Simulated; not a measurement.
Defect migration in NbIr3 (Pm-3m): Nb vacancy, neutral cell. Calculation: PBE, PAW (plane waves to 420 eV).

Settings: 32 host sites, the relaxed PBE lattice, a 2×2×2 k-point mesh shifted by half a step, smearing 0.10 eV, spin-restricted, no image-charge correction. Static, classical nuclei. Spin-orbit coupling is left out. Forms of the defect that were not tried may lie lower.

Barriers: single points on a 4×4×4 k-point mesh shifted by half a step at the bands' geometries (they differ from the bands' own by up to 0.17 eV, and are uncertain by about as much).

Relaxed starting cell (atoms counted from 1):

```yaml
crystal:
  lattice:
    - [7.84346, 0.00000, 0.00000]
    - [0.00000, 7.84346, 0.00000]
    - [0.00000, 0.00000, 7.84346]
  atoms:
    - { symbol: Nb, position: [0.99915, 0.00004, 0.50176] }
    - { symbol: Nb, position: [0.99911, 0.49999, 0.00187] }
    - { symbol: Nb, position: [0.99908, 0.50005, 0.50159] }
    - { symbol: Nb, position: [0.49914, 0.00004, 0.00187] }
    - { symbol: Nb, position: [0.49901, 0.00007, 0.50190] }
    - { symbol: Nb, position: [0.49901, 0.50017, 0.00177] }
    - { symbol: Nb, position: [0.49909, 0.50012, 0.50194] }
    - { symbol: Ir, position: [0.24784, 0.24886, 0.00193] }
    - { symbol: Ir, position: [0.24980, 0.25064, 0.50180] }
    - { symbol: Ir, position: [0.24789, 0.75124, 0.00184] }
    - { symbol: Ir, position: [0.24990, 0.74932, 0.50185] }
    - { symbol: Ir, position: [0.75031, 0.24875, 0.00180] }
    - { symbol: Ir, position: [0.74855, 0.25076, 0.50190] }
    - { symbol: Ir, position: [0.75052, 0.75154, 0.00168] }
    - { symbol: Ir, position: [0.74848, 0.74950, 0.50178] }
    - { symbol: Ir, position: [0.99904, 0.24863, 0.25038] }
    - { symbol: Ir, position: [0.99892, 0.24876, 0.75312] }
    - { symbol: Ir, position: [0.99922, 0.75142, 0.25058] }
    - { symbol: Ir, position: [0.99909, 0.75123, 0.75317] }
    - { symbol: Ir, position: [0.49911, 0.25072, 0.25244] }
    - { symbol: Ir, position: [0.49901, 0.25061, 0.75122] }
    - { symbol: Ir, position: [0.49916, 0.74950, 0.25245] }
    - { symbol: Ir, position: [0.49894, 0.74939, 0.75116] }
    - { symbol: Ir, position: [0.24805, 0.99999, 0.25054] }
    - { symbol: Ir, position: [0.24778, 0.00014, 0.75305] }
    - { symbol: Ir, position: [0.24987, 0.50012, 0.25255] }
    - { symbol: Ir, position: [0.24976, 0.49996, 0.75120] }
    - { symbol: Ir, position: [0.75058, 0.00008, 0.25046] }
    - { symbol: Ir, position: [0.75047, 0.99996, 0.75313] }
    - { symbol: Ir, position: [0.74856, 0.50010, 0.25240] }
    - { symbol: Ir, position: [0.74853, 0.50005, 0.75123] }
```

End state 1 differs by these moves (Å; atoms that move under 0.08 Å are left out):

```json
[
 {"atom": "14", "element": "Ir", "Δx": "1.86", "Δy": "1.85", "Δz": "0.00"}
]
```

**Question.** What is the computed forward and backward barriers to end state 1 (PBE, PAW)?

**Answer.** forward 3.18 eV, backward 1.54 eV; at the saddle point atom 14 has neighbours 2 Ir at 2.51, 2 Ir at 2.52, Ir at 3.02, Ir at 3.09; Nb at 3.02, Nb at 3.07 Å. The saddle point's order was not checked, and it lies on a symmetry element of the cell, where a band can be held.
